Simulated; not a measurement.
Starting structure for a constructed model of the (111) surface of fcc Pt, a pseudomorphic layer of Cu in the host's stacking (bottom of the slab: a bare face, its two planes held).

```xyz
7
Lattice="2.8072 0.0000 0.0000 -1.4036 2.4311 0.0000 0.0000 0.0000 30.0000" Properties=species:S:1:pos:R:3 pbc="T T T"
Pt     0.0000     1.6207     8.1282
Pt     1.4036     0.8104    10.4203
Pt     0.0000     0.0000    12.7123
Pt     0.0000     1.6207    15.0044
Pt     1.4036     0.8104    17.2965
Pt     0.0000     0.0000    19.5886
Cu     0.0000     1.6207    21.8718
```

Method: PBE (plane waves to 420 eV, PAW).

Slab: 7 atoms, 13.7 Å thick at the start; k 15x15x1, smearing 0.1 eV, dipole-corrected; 2 atoms held, the rest relaxed; symmetry of the start imposed; no spin, no spin-orbit, no U. Held atoms (counted from 1): 1, 2.

Task: Which atoms move most when this structure relaxes, how far, and what energy is gained?

Result: the energy falls by 0.11 eV. It is one candidate, not shown to be the stable structure of the face. Moves over a fifth of the largest (Å, atoms counted from 1):

```
atom    Δx    Δy     Δz
----  ----  ----  -----
Cu7   0.00  0.00  -0.19
```

Path of the relaxation:

```json
[
 {"step": "1", "E − E_final (eV)": "0.107", "largest force component (eV/Å)": "0.994"},
 {"step": "2", "E − E_final (eV)": "0.017", "largest force component (eV/Å)": "0.600"},
 {"step": "3", "E − E_final (eV)": "0.001", "largest force component (eV/Å)": "0.097"},
 {"step": "4", "E − E_final (eV)": "0.000", "largest force component (eV/Å)": "0.011"},
 {"step": "5", "E − E_final (eV)": "0.000", "largest force component (eV/Å)": "0.011"}
]
```
